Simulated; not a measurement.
wurtzite CdSe, (0001) cell, strained to CdS +3.0% (held in plane at the lattice of CdS strained by +3 %): strain -1.38 and -1.38 % in plane, +1.17 % along the normal after relaxing.

```
CELL_PARAMETERS angstrom
      4.32218     0.00000     0.00000
     -2.16109     3.74312     0.00000
      0.00000     0.00000     7.23872
ATOMIC_POSITIONS crystal
  Cd 0.33333 0.66667 0.00277
  Se 0.33333 0.66667 0.37323
  Cd 0.66667 0.33333 0.50277
  Se 0.66667 0.33333 0.87323
```

Methods: PBE (plane waves to 420 eV, PAW); r2SCAN (plane waves to 500 eV, PAW); PBE with spin-orbit coupling (plane waves to 420 eV, PAW); HSE06 (plane waves to 420 eV, PAW); HSE06 with spin-orbit coupling (plane waves to 420 eV, PAW). Geometries and values that name no level are of the first. Values not marked SOC have no spin–orbit coupling; PBE gaps are too small against experiment. Its k-point mesh 9×9×4, Fermi–Dirac width 0.01 eV. HSE06 ran on meshes of its own (6×6×3); its edges and gaps are taken over the mesh and over extra points off it, mostly where PBE has its edges.

All levels ran on one geometry.

```tsv
level	mesh	gap (eV)	valence edge over the mean potential (eV)	conduction edge (eV)
PBE	9×9×4	0.53	0.50	1.03
r2SCAN	9×9×4	1.01	0.20	1.21
HSE06	6×6×3	…	…	…
PBE+SOC	9×9×4	0.41	0.62	1.03
HSE06+SOC	6×6×3	…	…	…
```

Task: Some entries are withheld; supply them.

Result: 
- HSE06, gap (eV): 1.45
- HSE06, valence edge over the mean potential (eV): -0.08
- HSE06, conduction edge (eV): 1.37
- HSE06+SOC, gap (eV): 1.31
- HSE06+SOC, valence edge over the mean potential (eV): 0.06
- HSE06+SOC, conduction edge (eV): 1.37
